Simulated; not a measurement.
Structure of molten In₆Ga₆Zn₁₄O₃₂ (periodic cell): The frame is taken from the liquid, at a set temperature of 2300 K (mean kinetic temperature of the stretch 2392 K), run with the CHGNet potential and a short-range wall. O atoms were pushed apart under 1.9 Å during the dynamics, to hinder bonds among them. The volume is set by the preparation, not predicted. It is a model cell: composition and starting density were chosen by hand, and all elements were melted together. Levels lie close to the Fermi energy in this frame, and no moments were tried. The stretch lasted under a few ps.

```
Ga3In3Zn7O16
1.0
    8.98924     0.00000     0.00000
    0.00000     8.98924     0.00000
    0.00000     0.00000     8.98924
In Ga Zn O
6 6 14 32
Cartesian
  4.32497   4.09436   0.01143
  8.91125   3.59010   7.20290
  6.50717   4.26261   5.19155
  8.51047   1.75425   3.15044
  7.07520   1.75883   0.00244
  7.79755   8.84925   5.87198
  6.29566   6.42546   7.64546
  0.74790   8.31737   1.94962
  5.43033   3.23638   2.58543
  5.02953   7.58481   1.01232
  8.21293   5.16587   0.90265
  5.12735   8.62844   4.41791
  6.90699   6.32901   3.23130
  0.95596   5.07531   3.95251
  3.30476   0.97021   6.46960
  1.03844   0.96837   7.72983
  2.34097   7.08983   8.84609
  1.08321   8.40026   4.54018
  3.50285   6.34108   6.08530
  3.64047   1.05855   0.47108
  1.50281   4.42052   0.99150
  0.59970   6.70950   7.08519
  5.48398   2.14999   6.37637
  3.24402   6.20077   3.32482
  2.98661   2.14883   3.41126
  2.97245   3.85677   6.04498
  2.62365   5.07871   4.60507
  1.67348   2.40080   6.59250
  7.68326   6.82035   6.71896
  5.21236   5.45211   6.49927
  5.63942   0.27370   0.52273
  6.72168   3.26805   7.30274
  3.20239   5.28298   1.01975
  3.43162   7.86506   4.92656
  6.17634   3.41347   0.83439
  3.84856   2.26939   5.04325
  1.95045   5.08646   7.21994
  4.76691   7.13018   2.82269
  3.74957   2.15526   8.00281
  1.40091   0.77015   3.26616
  4.24697   1.94860   2.01219
  7.15362   8.45209   4.05729
  8.95522   3.47626   0.53372
  1.28221   3.38636   2.73158
  1.68688   8.01106   6.08351
  7.97019   8.72219   1.77967
  6.56398   5.78226   0.30780
  5.37507   0.24676   6.19329
  0.10471   4.93095   5.70416
  8.45535   1.78017   5.22591
  5.22491   5.09092   3.45198
  6.93872   2.85257   3.74853
  8.23197   0.67400   7.84192
  1.55177   6.87232   2.53835
  2.08030   8.91776   0.04134
  0.41671   6.37989   0.02769
  8.15353   5.13230   2.65318
  4.46856   7.05964   8.49542
```

Level of theory: PBE, scalar-relativistic without spin-orbit coupling (plane waves to 420 eV, PAW). Sampling: the zone centre alone; Fermi-Dirac width 0.1 eV; no spin polarisation. One k-point is coarse where levels lie close to the Fermi energy, as here: forces can move by some tenths of an eV/Å on a denser mesh.

Question: What static pressure (without the ions' kinetic part) does the frame have on this sampling and cutoff?

Answer: 8.03 GPa

Question: Give the forces on the atoms.

Answer: 
| atom | Fx | Fy | Fz |
|---|---|---|---|
| In1 | 1.95 | -1.08 | -2.20 |
| In2 | 1.15 | -0.71 | -0.53 |
| In3 | 0.68 | 1.77 | 0.16 |
| In4 | 1.31 | 0.33 | -0.77 |
| In5 | -1.13 | -0.74 | 1.68 |
| In6 | -0.59 | 0.89 | 2.94 |
| Ga7 | -2.55 | 0.15 | 1.31 |
| Ga8 | -0.63 | 0.98 | -1.84 |
| Ga9 | 1.65 | 1.31 | 0.50 |
| Ga10 | 2.38 | 1.16 | 3.15 |
| Ga11 | -1.94 | 1.19 | -1.58 |
| Ga12 | -0.01 | -1.57 | -0.52 |
| Zn13 | -1.34 | 1.68 | 0.04 |
| Zn14 | -2.95 | -1.19 | -1.45 |
| Zn15 | -0.68 | -1.09 | -0.58 |
| Zn16 | 1.14 | -0.42 | 0.11 |
| Zn17 | 0.97 | -2.16 | 0.33 |
| Zn18 | 0.92 | 0.65 | -2.73 |
| Zn19 | -0.38 | 0.21 | 0.37 |
| Zn20 | 0.69 | -1.56 | 0.61 |
| Zn21 | 2.00 | -0.22 | 1.14 |
| Zn22 | -0.30 | -1.27 | -0.53 |
| Zn23 | -0.15 | -0.46 | 0.25 |
| Zn24 | 0.78 | 0.50 | -1.33 |
| Zn25 | -2.77 | 0.39 | -0.87 |
| Zn26 | -0.91 | -1.08 | 0.12 |
| O27 | 1.73 | -0.34 | 1.24 |
| O28 | -0.97 | -0.48 | 0.32 |
| O29 | 0.96 | 1.92 | -1.76 |
| O30 | -0.44 | -0.85 | -0.44 |
| O31 | -0.82 | 0.02 | -0.04 |
| O32 | 0.24 | -0.05 | -1.02 |
| O33 | -1.61 | 0.89 | 1.10 |
| O34 | 2.58 | 0.97 | -1.59 |
| O35 | -0.74 | -0.22 | 1.15 |
| O36 | 1.28 | 0.67 | 1.19 |
| O37 | 1.85 | 0.56 | 1.26 |
| O38 | 1.99 | 3.62 | -1.85 |
| O39 | 1.36 | 2.02 | -0.88 |
| O40 | 0.16 | -1.22 | -0.80 |
| O41 | -0.39 | 0.73 | 1.41 |
| O42 | -2.55 | -1.65 | -1.24 |
| O43 | -1.01 | -1.12 | -2.65 |
| O44 | 0.58 | -0.39 | 0.77 |
| O45 | -1.78 | -0.36 | 4.98 |
| O46 | 1.53 | 1.66 | -0.07 |
| O47 | -0.16 | 0.69 | 0.81 |
| O48 | 0.68 | 0.20 | -0.06 |
| O49 | -2.34 | 0.18 | -1.17 |
| O50 | 0.44 | -0.78 | 1.32 |
| O51 | 1.32 | -3.41 | 0.60 |
| O52 | -2.73 | 0.15 | -1.04 |
| O53 | -0.02 | -0.80 | -0.90 |
| O54 | 0.30 | -0.60 | 1.19 |
| O55 | -0.39 | 1.01 | 1.26 |
| O56 | 0.50 | -0.08 | 0.55 |
| O57 | 0.86 | 0.42 | 2.23 |
| O58 | -1.70 | -0.98 | -3.66 |
(forces in eV/Å)
